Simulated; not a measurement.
## Hf, element substitutions

Start from Hf in the hcp (Mg type) structure (space group P6_3/mmc, No. 194; a = 3.159 Å, c = 5.000 Å).

Each row replaces one element on all its sites; cell and atoms are relaxed.

Levels (PAW): PBEsol (420 eV, no SOC); r2SCAN (500 eV, no spin-orbit coupling); PBEsol+SOC (420 eV, with spin-orbit coupling).

Pressures by level, all at the geometries relaxed with PBEsol:

```tsv
case	PBEsol	r2SCAN	PBEsol+SOC
base	0.0 GPa	4.0 GPa	-0.3 GPa
Hf → Ta	0.0 GPa	4.3 GPa	-0.1 GPa
Hf → Ti	0.0 GPa	(withheld)	0.0 GPa
```

Q: Estimate the withheld entry from the trend.

A: 
- Hf → Ti, r2SCAN: 4.2 GPa

Higher levels are single points at the geometry relaxed with the first level. Differences between runs with and without spin-orbit coupling are approximate. Swap products start from the parent's structure and symmetry; hcp Ta is hypothetical (tantalum is bcc), and stability was not tested. Cells without starting moments had no spin polarisation.
